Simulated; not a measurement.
This concerns the energy of the reaction as written. Reaction: 4 cell B + 1/2 H2 (gas) → cell A. A negative value means that the right-hand side lies lower.

Cell A: a slab of Ir (fcc, Fm-3m) cut along (111), 21 atoms, hexagonal cell of 5.48 Å (26.0 Å²), symmetry P3m1, 9.9 Å thick under 16 Å of vacuum, in-plane vectors held at the crystal's; planes from bottom to top: Ir4 × 5 | H, its two faces unlike (dipole correction applied); added, foreign or displaced atoms, above the top plane: H bound to 3 Ir at 1.90 Å; spin state with PBE: run without spin, k-point mesh 10×10×1.
```
CELL_PARAMETERS angstrom
      5.47549     0.00000     0.00000
      2.73774     4.74191     0.00000
      0.00000     0.00000    25.84911
ATOMIC_POSITIONS crystal
  Ir 0.83333 0.33333 0.31128
  Ir 0.33351 0.33298 0.31125
  Ir 0.83298 0.83351 0.31125
  Ir 0.33351 0.83351 0.31125
  Ir 0.00000 0.00000 0.39596
  Ir 0.50000 0.00000 0.39603
  Ir 0.00000 0.50000 0.39596
  Ir 0.50000 0.50000 0.39596
  Ir 0.16691 0.16655 0.48217
  Ir 0.66655 0.16655 0.48217
  Ir 0.16667 0.66667 0.48221
  Ir 0.66655 0.66691 0.48217
  Ir 0.83333 0.33333 0.56846
  Ir 0.33329 0.33341 0.56841
  Ir 0.83341 0.83329 0.56841
  Ir 0.33329 0.83329 0.56841
  Ir 0.99706 0.00588 0.65397
  Ir 0.50000 0.00000 0.65296
  Ir 0.99706 0.49706 0.65397
  Ir 0.50588 0.49706 0.65397
  H  0.16667 0.66667 0.69316
```

Cell B: a slab of Ir (fcc, Fm-3m) cut along (111), 5 atoms, hexagonal cell of 2.74 Å (6.5 Å²), symmetry P-3m1, 8.8 Å thick under 16 Å of vacuum, in-plane vectors held at the crystal's; planes from bottom to top: Ir × 5; all atoms within 0.5 Å of the crystal's sites, so no reconstruction; spin state with PBE: run without spin, k-point mesh 19×19×1.
```yaml
crystal:
  lattice:
    - [2.73774, 0.00000, 0.00000]
    - [1.36887, 2.37095, 0.00000]
    - [0.00000, 0.00000, 24.94143]
  atoms:
    - { symbol: Ir, position: [0.66667, 0.66667, 0.32280] }
    - { symbol: Ir, position: [0.00000, 0.00000, 0.41058] }
    - { symbol: Ir, position: [0.33333, 0.33333, 0.50000] }
    - { symbol: Ir, position: [0.66667, 0.66667, 0.58942] }
    - { symbol: Ir, position: [0.00000, 0.00000, 0.67720] }
```

Reference: an isolated H2 molecule (singlet) in a box of 11 × 11 × 13 Å.

All numbers come from an electronic-structure code, plane waves with PAW, the program's default PAW set, cutoff 420 eV, 500 eV for r2SCAN. The structures are at rest with PBE, within the held lattices; other levels are single points on them. Neutral cells; Fermi-Dirac smearing of at most 0.10 eV in the solids, energies taken to zero width. The lattices are those relaxed with PBE, so at other levels the solids can be strained, which adds to the spread. Larger cells are relaxed from a start prepared with the learned potential CHGNet till forces fall under 0.03 eV/Å, which some starts already meet. A dispersion term (D3(BJ), or D4 for r2SCAN) was computed beside these levels and is taken off wherever the name lacks it. Nuclei at rest; no vibrational terms. No structure search was made; lower ones may exist. Spin-orbit coupling is left out. Values are for these cell sizes. The cells' k-point meshes differ in density, so the last digit is unsettled. Cell A has symmetry P3m1 and got no random move, so less symmetric positions, which may lie lower, weren't tried.

What is the computed value (r2SCAN)?

-0.53 eV, for 4 cell B + 1/2 H2 (gas) → cell A.

How does the value move with the functional?


| Level | value (eV) | less r2SCAN |
|---|---|---|
| PBE | -0.47 | 0.06 |

The levels span only 0.06 eV, too little to tell them apart.
